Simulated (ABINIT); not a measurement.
## ABINIT run on BP (R3m, 2 atoms in the cell): self-consistent single point

Level of theory: PBE, norm-conserving pseudopotentials (PseudoDojo nc-sr-05 PBE standard) (plane waves; ABINIT).

Input as run:

```
# BP, PseudoDojo nc-sr-05 PBE standard
pp_dirpath "./"
pseudos "B.upf, P.upf"
acell 6.0968538404 6.0968538404 6.0968538404
rprim
         0.0000000000    0.7071067812    0.7071067812
         0.7071067812    0.0000000000    0.7071067812
         0.7071067812    0.7071067812    0.0000000000
natom 2
ntypat 2
znucl 5 15
typat 1 2
xred
         0.0063270000    0.0063270000    0.0063270000
         0.2500000000    0.2500000000    0.2500000000
ecut 38
ixc 11
occopt 3
tsmear 0.00183747
nband 9
kptopt 1
ngkpt 7 7 7
nshiftk 1
shiftk 0 0 0
nstep 80
toldfe 1.0e-09
prtwf 0
prtden 0
```

Output (repeated stretches shortened):

```
 Symmetries : space group R3 m (#160); Bravais hR (rhombohedral)

 -outvars: echo values of preprocessed input variables --------
            acell      6.0968538404E+00  6.0968538404E+00  6.0968538404E+00 Bohr
             ecut      3.80000000E+01 Hartree
              ixc          11
         kptrlatt        7    0    0      0    7    0      0    0    7
          kptrlen      4.26779769E+01
            natom           2
            nband           9
            ngfft          36      36      36
             nkpt          44
            nstep          80
             nsym           6
           ntypat           2
           occopt           3
            rprim      0.0000000000E+00  7.0710678120E-01  7.0710678120E-01
                       7.0710678120E-01  0.0000000000E+00  7.0710678120E-01
                       7.0710678120E-01  7.0710678120E-01  0.0000000000E+00
          spgroup         160
           toldfe      1.00000000E-09 Hartree
           tsmear      1.83747000E-03 Hartree
            typat      1  2
             xred      6.3270000000E-03  6.3270000000E-03  6.3270000000E-03
                       2.5000000000E-01  2.5000000000E-01  2.5000000000E-01
            znucl        5.00000   15.00000

== DATASET  1 ==================================================================

 Exchange-correlation functional for the present dataset will be:
  GGA: Perdew-Burke-Ernzerhof functional - ixc=11
 Citation for XC functional:
  J.P.Perdew, K.Burke, M.Ernzerhof, PRL 77, 3865 (1996)

 Real(R)+Recip(G) space primitive vectors, cartesian coordinates (Bohr,Bohr^-1):
 R(1)=  0.0000000  4.3111267  4.3111267  G(1)= -0.1159790  0.1159790  0.1159790
 R(2)=  4.3111267  0.0000000  4.3111267  G(2)=  0.1159790 -0.1159790  0.1159790
 R(3)=  4.3111267  4.3111267  0.0000000  G(3)=  0.1159790  0.1159790 -0.1159790
 Unit cell volume ucvol=  1.6025159E+02 bohr^3
 Angles (23,13,12)=  6.00000000E+01  6.00000000E+01  6.00000000E+01 degrees

 getcut: wavevector=  0.0000  0.0000  0.0000  ngfft=  36  36  36
         ecut(hartree)=     38.000   => boxcut(ratio)=   2.12784

12 -101130 1 -1 1534                          pspcod,pspxc,lmax,lloc,mmax
     nproj     2     2     0

12 -101130 2 -1 1298                          pspcod,pspxc,lmax,lloc,mmax
     nproj     2     2     2

   9.15804099E+01                                ecore*ucvol(ha*bohr**3)

_setup2: Arith. and geom. avg. npw (full set) are    1793.478    1793.455

--- !BeginCycle
solver: {iscf: 7, nstep: 80, nline: 4, wfoptalg: 0, }
tolerances: {toldfe: 1.00E-09, }
...

     iter   Etot(hartree)      deltaE(h)  residm     vres2
 ETOT  1  -9.8669644187335    -9.867E+00 5.279E-02 1.241E+02
 ETOT  2  -9.8912386438622    -2.427E-02 6.445E-03 2.549E+01
 ETOT  3  -9.8956843039922    -4.446E-03 5.084E-03 1.722E-01
 ETOT  4  -9.8957068952984    -2.259E-05 1.145E-03 3.608E-03
 ETOT  5  -9.8957070837790    -1.885E-07 3.817E-04 7.590E-05
 ETOT  6  -9.8957070872235    -3.445E-09 2.625E-04 9.102E-07
 ETOT  7  -9.8957070872724    -4.895E-11 2.411E-04 3.531E-08
 ETOT  8  -9.8957070872740    -1.581E-12 1.190E-04 1.006E-09

 At SCF step    8, etot is converged :
  for the second time, diff in etot=  1.581E-12 < toldfe=  1.000E-09

 Cartesian components of stress tensor (hartree/bohr^3)
  sigma(1 1)=  4.58810260E-05  sigma(3 2)= -4.92550127E-05
  sigma(2 2)=  4.58810260E-05  sigma(3 1)= -4.92550127E-05
  sigma(3 3)=  4.58810260E-05  sigma(2 1)= -4.92550127E-05

 ----iterations are completed or convergence reached----

 reduced coordinates (array xred) for    2 atoms
       0.006327000000      0.006327000000      0.006327000000
       0.250000000000      0.250000000000      0.250000000000
 cartesian forces (eV/Angstrom) at end:
    1     -0.58009668582910    -0.58009668582910    -0.58009668582910
    2      0.58009668582910     0.58009668582910     0.58009668582910
 frms,max,avg= 5.8009669E-01 5.8009669E-01   1.245E-07  1.245E-07  1.245E-07 e/A
 length scales=  6.096853840400  6.096853840400  6.096853840400 bohr
              =  3.226316096444  3.226316096444  3.226316096444 angstroms
 Fermi (or HOMO) energy (hartree) =   0.28636   Average Vxc (hartree)=  -0.39699
 Eigenvalues (hartree) for nkpt=  44  k points:
 kpt#   1, nband=  9, wtk=  0.00292, kpt=  0.0000  0.0000  0.0000 (reduced coord)
  -0.30278    0.24400    0.26840    0.26840    0.37859    0.37859    0.39557    0.52118
   0.67917
      occupation numbers for kpt#   1
   2.00000    2.00000    1.99989    1.99989    0.00000    0.00000    0.00000    0.00000
   0.00000
 prteigrs : prtvol=0 or 1, do not print more k-points.

--- !EnergyTerms
comment             : Components of total free energy in Hartree
kinetic             :  4.61464454008602E+00
hartree             :  6.39107353158065E-01
xc                  : -3.31197995829591E+00
Ewald energy        : -1.04329364751434E+01
psp_core            :  5.71478938559776E-01
local_psp           : -3.00657738186271E+00
non_local_psp       :  1.03055592373942E+00
internal            : -9.89570705975876E+00
'-kT*entropy'       : -2.75152470601449E-08
total_energy        : -9.89570708727401E+00
total_energy_eV     : -2.69275884117936E+02
band_energy         :  1.90676039830076E-01
...

-Cartesian components of stress tensor (GPa)         [Pressure= -1.3499E+00 GPa]
- sigma(1 1)=  1.34986616E+00  sigma(3 2)= -1.44913226E+00
- sigma(2 2)=  1.34986616E+00  sigma(3 1)= -1.44913226E+00
- sigma(3 3)=  1.34986616E+00  sigma(2 1)= -1.44913226E+00

 Calculation completed.
```

The run converged in 8 iterations.

The starting cell has typed, rounded lattice constants, without a prior relaxation at this level. Its lattice was rescaled by up to half a per cent. One atom was moved a little off its site on purpose. Forces in this geometry exceed 1 eV/Å.
